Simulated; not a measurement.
A 96-atom cell of B on the Hf site in monoclinic HfO2, charge −1, off equilibrium (a step of a relaxation). The numbers are results of PBE, PAW (plane waves to 420 eV), not measurements. 2×2×2 shifted k-points, no spin polarisation. The relaxation began from host sites, with small random moves.

```
96
Lattice="10.323 0.000 0.003 0.000 10.424 0.000 -1.800 0.000 10.552" Properties=species:S:1:pos:R:3 pbc="T T T"
B      1.079     0.234     0.985
Hf     0.824     2.323     3.705
Hf     3.446     2.788     1.539
Hf     3.032     4.991     4.187
O     -0.417     0.876     4.505
O      0.116     1.615     1.803
O      1.435     3.865     5.142
O      1.888     3.935     2.525
O      2.407     1.259     2.772
O      2.769     1.290     0.192
O      4.221     3.509     3.419
O      4.664     4.310     0.818
Hf     0.339     0.239     6.388
Hf    -0.133     2.341     9.094
Hf     2.571     2.820     6.823
Hf     2.129     4.992     9.462
O     -1.313     0.873     9.832
O     -0.870     1.718     7.137
O      0.547     3.890    10.445
O      0.970     3.936     7.809
O      1.493     1.264     8.053
O      1.942     1.338     5.414
O      3.329     3.503     8.719
O      3.778     4.319     6.085
Hf     1.209     5.451     1.106
Hf     0.832     7.646     3.720
Hf     3.416     8.103     1.526
Hf     3.006    10.233     4.129
O     -0.391     6.131     4.456
O      0.025     6.921     1.843
O      1.444     9.096     5.153
O      1.814     9.286     2.420
O      2.397     6.490     2.757
O      2.815     6.561     0.145
O      4.210     8.714     3.443
O      4.705     9.552     0.823
Hf     0.344     5.431     6.377
Hf    -0.105     7.616     9.030
Hf     2.579     8.068     6.822
Hf     2.062    10.220     9.515
O     -1.312     6.114     9.748
O     -0.865     6.931     7.115
O      0.488     9.080    10.443
O      0.983     9.153     7.777
O      1.473     6.478     8.039
O      1.922     6.565     5.396
O      3.313     8.719     8.737
O      3.779     9.549     6.075
Hf     6.381     0.214     1.107
Hf     5.954     2.386     3.730
Hf     8.716     2.735     1.527
Hf     8.222     4.976     4.158
O      4.761     0.895     4.475
O      5.220     1.731     1.842
O      6.617     3.881     5.154
O      7.080     3.933     2.499
O      7.539     1.263     2.773
O      7.971     1.335     0.121
O      9.421     3.471     3.426
O      9.847     4.309     0.797
Hf     5.496     0.223     6.383
Hf     5.052     2.371     9.031
Hf     7.736     2.819     6.824
Hf     7.282     4.987     9.464
O      3.828     0.889     9.758
O      4.294     1.722     7.118
O      5.700     3.881    10.432
O      6.155     3.949     7.794
O      6.632     1.264     8.047
O      7.096     1.339     5.396
O      8.505     3.498     8.736
O      8.942     4.315     6.075
Hf     6.388     5.438     1.107
Hf     5.934     7.607     3.728
Hf     8.666     8.086     1.542
Hf     8.197    10.190     4.168
O      4.750     6.105     4.471
O      5.152     6.941     1.824
O      6.604     9.081     5.151
O      7.044     9.160     2.529
O      7.555     6.503     2.759
O      7.978     6.569     0.131
O      9.395     8.695     3.450
O      9.896     9.580     0.823
Hf     5.499     5.436     6.384
Hf     5.037     7.623     9.019
Hf     7.736     8.044     6.809
Hf     7.340    10.184     9.494
O      3.842     6.115     9.758
O      4.294     6.923     7.113
O      5.721     9.105    10.422
O      6.153     9.153     7.785
O      6.625     6.475     8.044
O      7.091     6.551     5.385
O      8.490     8.699     8.719
O      8.945     9.528     6.085
```

Question: Which atoms (counted from 1) feel the largest forces, and how much energy is released by the end of this relaxation?

Answer: 
```json
[
 {"atom": "B1", "Fx": "-3.37", "Fy": "0.42", "Fz": "-0.62", "size (eV/Å)": "3.45"},
 {"atom": "O6", "Fx": "1.06", "Fy": "-1.57", "Fz": "-0.96", "size (eV/Å)": "2.13"},
 {"atom": "O84", "Fx": "1.51", "Fy": "1.07", "Fz": "0.21", "size (eV/Å)": "1.86"},
 {"atom": "O17", "Fx": "0.70", "Fy": "-0.54", "Fz": "1.42", "size (eV/Å)": "1.67"},
 {"atom": "O9", "Fx": "0.48", "Fy": "0.97", "Fz": "0.94", "size (eV/Å)": "1.44"},
 {"atom": "Hf14", "Fx": "0.42", "Fy": "0.81", "Fz": "-0.47", "size (eV/Å)": "1.03"}
]
```
Relaxation lowers the energy by 6.19 eV.
